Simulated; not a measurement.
Input and output of a self-consistent single point for NbAl3 (I4/mmm, 4 atoms in the cell) (unnamed code).

Method of the run: PBEsol with spin-orbit coupling, PAW files made with PBE (plane waves; the unnamed code).

```
CELL_PARAMETERS angstrom
     -1.95437     1.95437     4.37615
      1.95437    -1.95437     4.37615
      1.95437     1.95437    -4.37615
ATOMIC_POSITIONS crystal
  Al 0.50000 0.50000 0.00000
  Al 0.75000 0.25000 0.50000
  Al 0.25000 0.75000 0.50000
  Nb 0.00000 0.00000 0.00000
```

Reference input (self-consistent single point, DFT, PBEsol, plane waves, PAW files made with PBE): kpoints.mp_grid.grid = 12 12 12; hamiltonian.xc = pbesol; hamiltonian.pseudopotentials = {kind: paw} (an earlier, softer set of the program's PAW files); scf.occupations.method = fermi_dirac; scf.occupations.width = 0.01 Ry. This run's input differs from it in these lines:

Unnamed-code input:
```diff
@@ -14,3 +14,6 @@
   xc: pbesol
-  pseudopotentials: { paw: { folder: ./paw }, kind: paw }
+  pseudopotentials: { paw: { folder: ./paw }, kind: paw_fr }
+magnetization:
+  noncollinear: true
+  spin_orbit: true
 scf:
```

Log, with long lists cut:

```
SCF iter   1: F=—  HF=-6072.695599 eV  |F-HF|=—  |Δ(HF+E_count)|=         —  Δρ=5.70e-2  dr2=3.53e0  dr2_m=0.00e0 (ungated)  ethr=3.10e-3  |M|=0.00e0 ∫|m|=0.00e0 μB  |m|>n=0.0e0 m-floor=0.0e0 τ_xc=0.0e0  β_m=0.30  ⟨swp⟩=5.9  Hψ=14173  notcnv=0
all-band conjugate gradients solve this SCF's bands
preconditioner: auto → Kerker (q_TF=auto, 2.267 Å⁻¹)
spin=Noncollinear: Kerker preconditioning applied to the charge; magnetization (m_x, m_y, m_z) channels mix plain (no charge-response kernel on spin).
   [... lines left out ...]
SCF iter   6: F=—  HF=-6071.722957 eV  |F-HF|=—  |Δ(HF+E_count)|=   1.26e-5  Δρ=6.33e-5  dr2=2.21e-6  dr2_m=0.00e0 (ungated)  ethr=2.95e-7  |M|=0.00e0 ∫|m|=0.00e0 μB  |m|>n=0.0e0 m-floor=0.0e0 τ_xc=0.0e0  β_m=0.96  ⟨swp⟩=2.4  Hψ=4321  notcnv=0
SCF iter   7: F=-6071.722956 eV  HF=-6071.722956 eV  |F-HF|=1.68e-8  |Δ(HF+E_count)|=   6.71e-7  Δρ=8.50e-6  dr2=4.27e-8  dr2_m=0.00e0 (ungated)  ethr=4.55e-10  |M|=0.00e0 ∫|m|=0.00e0 μB  |m|>n=0.0e0 m-floor=0.0e0 τ_xc=0.0e0  ⟨swp⟩=4.7  Hψ=12153  notcnv=0
SCF 1 converged in 7 iterations: F = -6071.722956 eV  dr2 = 4.27e-8
Magnetization: |M| = 0.0000 μB,  M = (+0.0000, +0.0000, +0.0000) μB
Absolute magnetization: 0.0000 μB (∫|m|)
  site 0: m = (+0.0000, +0.0000, +0.0000) μB, |m| = 0.0000 μB  (R = 1.14 Å)
  site 1: m = (+0.0000, +0.0000, +0.0000) μB, |m| = 0.0000 μB  (R = 1.14 Å)
  site 2: m = (+0.0000, +0.0000, +0.0000) μB, |m| = 0.0000 μB  (R = 1.14 Å)
  site 3: m = (+0.0000, +0.0000, +0.0000) μB, |m| = 0.0000 μB  (R = 1.14 Å)
Free energy (F): -6071.722956 eV
Internal energy: -6071.679177 eV  (E = F + TS)
E sigma→0 (E₀):  -6071.701066 eV
Entropy (-TS):   -0.043779 eV (-10.945 meV/atom)
Fermi energy:    10.611051 eV
--- Forces (eV/Å), atoms counted from 1 ---
  atom   1  Al    -0.00000000    -0.00000000     0.00000000
   [... zero for the other atoms too ...]
--- Stress (GPa, compression-positive) ---
       -7.798239       0.000000       0.000000
        0.000000      -7.798239       0.000000
       -0.000000      -0.000000      -7.132541
  P = ⅓ Tr σ = -7.5763 GPa (-75.763 kbar)
  The stress holds the Pulay correction. Without it, at fixed plane waves, as pw.x and ABINIT print it: P = -7.6005 GPa
```

The run converged in 7 iterations. Against the reference run the pressure stays at -7.58 GPa.

The starting cell comes from a database of computed structures (which also holds hypothetical and non-ambient phases and stackings), without a prior relaxation at this level. Its lattice was rescaled by a random factor within 2.5 % of one. With a pressure of about -8 GPa the cell is away from its equilibrium volume at this level. The unnamed code's pressure includes its estimate of the finite-basis (Pulay) stress.

Cost on one core of a shared machine: roughly 80 s.
